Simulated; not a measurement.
# (CdS)7/(CdSe)7 wurtzite (11-20) superlattice on CdS

A (11-20) superlattice of 7 layers of CdS and 7 of CdSe (both in the wurtzite type), in-plane lattice that of CdS; the cell holds Cd28S14Se14. Offsets are the edge of CdSe less that of CdS.

Level of theory: PBE (plane waves to 420 eV, PAW). Spin–orbit coupling is left out; PBE gaps are too small against experiment. Its k-point mesh 4×4×1, Fermi–Dirac width 0.01 eV.

period: 30.81 Å
in-plane lattice vector: 7.268 Å
strain of bulk CdSe held on this lattice, in plane and along the normal: -4.25 and -4.55 %, then +5.16 %
PBE gap of the superlattice over the mesh and listed points off it: 0.67 eV
valence offset, CdSe less CdS (PBE): +0.47 eV
conduction offset, CdSe less CdS (PBE): -0.09 eV
alignment (PBE): type I (straddling)

```
CELL_PARAMETERS angstrom
      7.26807     0.00000     0.00000
      0.00000     6.82890     0.00000
      0.00000     0.00000    30.80565
ATOMIC_POSITIONS crystal
  Cd 0.99352 0.00462 0.00308
  S  0.00445 0.37922 0.00221
  Cd 0.67315 0.50462 0.00308
  S  0.66221 0.87922 0.00221
  Cd 0.49713 0.00423 0.07031
  S  0.50232 0.38037 0.07047
  Cd 0.16954 0.50423 0.07031
  S  0.16435 0.88037 0.07047
  Cd 0.99870 0.00409 0.13866
  S  0.00134 0.38069 0.13838
  Cd 0.66797 0.50409 0.13866
  S  0.66533 0.88069 0.13838
  Cd 0.49938 0.00367 0.20664
  S  0.50075 0.38036 0.20664
  Cd 0.16728 0.50367 0.20664
  S  0.16592 0.88036 0.20664
  Cd 0.99870 0.00409 0.27462
  S  0.00134 0.38069 0.27490
  Cd 0.66797 0.50409 0.27462
  S  0.66533 0.88069 0.27490
  Cd 0.49713 0.00423 0.34297
  S  0.50232 0.38037 0.34281
  Cd 0.16954 0.50423 0.34297
  S  0.16435 0.88037 0.34281
  Cd 0.99352 0.00462 0.41020
  S  0.00445 0.37922 0.41107
  Cd 0.67315 0.50462 0.41020
  S  0.66221 0.87922 0.41107
  Cd 0.50324 0.98879 0.48125
  Se 0.51309 0.37767 0.48273
  Cd 0.16343 0.48879 0.48125
  Se 0.15358 0.87767 0.48273
  Cd 0.99744 0.99031 0.55713
  Se 0.01730 0.37764 0.55694
  Cd 0.66923 0.49031 0.55713
  Se 0.64937 0.87764 0.55694
  Cd 0.49530 0.99054 0.63164
  Se 0.51895 0.37737 0.63202
  Cd 0.17137 0.49054 0.63164
  Se 0.14771 0.87737 0.63202
  Cd 0.99423 0.99112 0.70664
  Se 0.01988 0.37777 0.70664
  Cd 0.67243 0.49112 0.70664
  Se 0.64679 0.87777 0.70664
  Cd 0.49530 0.99054 0.78164
  Se 0.51895 0.37737 0.78126
  Cd 0.17137 0.49054 0.78164
  Se 0.14771 0.87737 0.78126
  Cd 0.99744 0.99031 0.85614
  Se 0.01730 0.37764 0.85634
  Cd 0.66923 0.49031 0.85614
  Se 0.64937 0.87764 0.85634
  Cd 0.50324 0.98879 0.93202
  Se 0.51309 0.37767 0.93055
  Cd 0.16343 0.48879 0.93202
  Se 0.15358 0.87767 0.93055
```
